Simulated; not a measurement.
Start from an 8-atom supercell of Si in the diamond structure (space group Fd-3m, No. 227; a = 5.434 Å) at its relaxed geometry.

Calculations: PBEsol (PAW; 420 eV plane waves; no spin-orbit coupling).

One neutral defect a cell, atoms relaxed at fixed cell.

One change was made to it. Results:

The largest displacement of a host atom from its site in the perfect cell is 0.05 Å; the pressure goes from zero to 2.3 GPa.

### Question
What was done to the base?
A. H interstitial (started 2.35 Å from the nearest host atom)
B. Si vacancy, symmetric start
C. Mo on a Si site
D. H interstitial (started 2.22 Å from the nearest host atom)

### Answer
C, Mo on a Si site. For comparison, the pressure in the other runs: H interstitial (started 2.22 Å from the nearest host atom) gives 0.7 GPa; Si vacancy, symmetric start gives -4.6 GPa; H interstitial (started 2.35 Å from the nearest host atom) gives 0.7 GPa.

The magnetic state is the one reached from the starting moments; the real material's order can differ, and small cells can't hold many antiferromagnetic ones. The cell is small, so the values are those of an ordered compound at a high defect concentration; dilute-limit values will differ. The mesh was chosen for an insulator and is coarse for the gapless case. Defects with a symmetric start kept the site's symmetry and may sit on a saddle; the others started slightly shaken. Seeded moments were not kept for H interstitial (started 2.22 Å from the nearest host atom), Si vacancy and H interstitial (started 2.35 Å from the nearest host atom).
